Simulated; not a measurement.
WS2: stacking variants

The parent structure is WS2 in the 2H-MoS2 type structure (space group P6_3/mmc, No. 194; a = 3.1700 Å, c = 12.4918 Å; layered, stacked along the Cartesian z axis).

Each stacking is fully relaxed; a/√3 is a third of the long diagonal of a hexagonal layer's cell, and shifts in brackets are in units of the in-plane vectors.

The values are results of an electronic-structure code, r2SCAN+rVV10, PAW, cutoff 500 eV, no SOC, not measurements.

Notes on the quantities. gap character: in this cell's own zone, which can be folded; energy relative to the base: σ→0.

```json
[
 {"variant": "base", "band gap": "1.13 eV", "gap character": "indirect, Γ → K–Γ (47 % along)", "energy relative to the base": "0 meV/atom", "volume per atom": "18.12 Å³"},
 {"variant": "one layer a cell, next layer not shifted, start P-6m2", "band gap": "1.49 eV", "gap character": "indirect, A → k = (0.167, 0.167, 0) in the run's primitive reciprocal basis", "energy relative to the base": "+24 meV/atom", "volume per atom": "19.80 Å³"},
 {"variant": "two layers a cell, second shifted by a/√3 one way, start P-6m2", "band gap": "1.16 eV", "gap character": "indirect, Γ → K–Γ (47 % along)", "energy relative to the base": "+1 meV/atom", "volume per atom": "18.12 Å³"},
 {"variant": "two layers a cell, second turned by 180° and shifted by a/√3 one way, start P6_3/mmc", "band gap": "1.48 eV", "gap character": "–", "energy relative to the base": "+24 meV/atom", "volume per atom": "19.72 Å³"},
 {"variant": "two layers a cell, second turned by 180° and shifted by a/√3 the other way, start P6_3/mmc", "band gap": "1.22 eV", "gap character": "indirect, Γ → K–Γ (47 % along)", "energy relative to the base": "+6 meV/atom", "volume per atom": "18.34 Å³"},
 {"variant": "one layer a cell, next layer shifted by a/√3 one way, start R3m", "band gap": "1.16 eV", "gap character": "indirect, T → Γ–S₀ (50 % along)", "energy relative to the base": "+1 meV/atom", "volume per atom": "18.12 Å³"}
]
```

Spin-orbit coupling, missing from the scalar runs, can matter with W. Stability against distortions was not tested. Labels are those of the standard path for the cell's own space group.
